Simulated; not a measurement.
# Response to strain in SnSe2

Consider SnSe$_{2}$ in the CdI2 type structure (space group P-3m1, No. 164; a = 3.794 Å, c = 5.744 Å; layered, stacked along the Cartesian z axis). Axes: x lies along a and z along c of the hexagonal cell.

Strains are applied to the cell and any free atomic positions relax.

Method: PBEsol-D3(BJ) (plane waves to 420 eV, PAW, without spin-orbit coupling).

Notes on the quantities. pressure: mean of the normal stresses, compression positive.

| change | volume per atom | pressure |
|---|---|---|
| base | 23.86 Å³ | 0.0 GPa |
| uniaxial strain ε_zz = −3.00 % | 23.15 Å³ | 1.2 GPa |
| uniaxial strain ε_zz = −2.50 % | 23.27 Å³ | 1.0 GPa |
| uniaxial strain ε_zz = −1.50 % | 23.50 Å³ | 0.6 GPa |
| uniaxial strain ε_zz = −1.00 % | 23.62 Å³ | [?] |
| uniaxial strain ε_zz = +0.50 % | 23.98 Å³ | [?] |
| uniaxial strain ε_zz = +1.00 % | 24.10 Å³ | -0.3 GPa |
| uniaxial strain ε_zz = +1.50 % | 24.22 Å³ | -0.5 GPa |
| uniaxial strain ε_zz = +2.00 % | 24.34 Å³ | -0.6 GPa |
| uniaxial strain ε_zz = +2.50 % | 24.46 Å³ | -0.7 GPa |

### Question
Fill in the withheld entries from the trend.

### Answer

- uniaxial strain ε_zz = −1.00 %, pressure: 0.4 GPa
- uniaxial strain ε_zz = +0.50 %, pressure: -0.2 GPa

The mesh was chosen for an insulator and is coarse for the gapless case. No phonon test of stability was made. All final runs are without spin polarisation.

The program is a first-principles code.
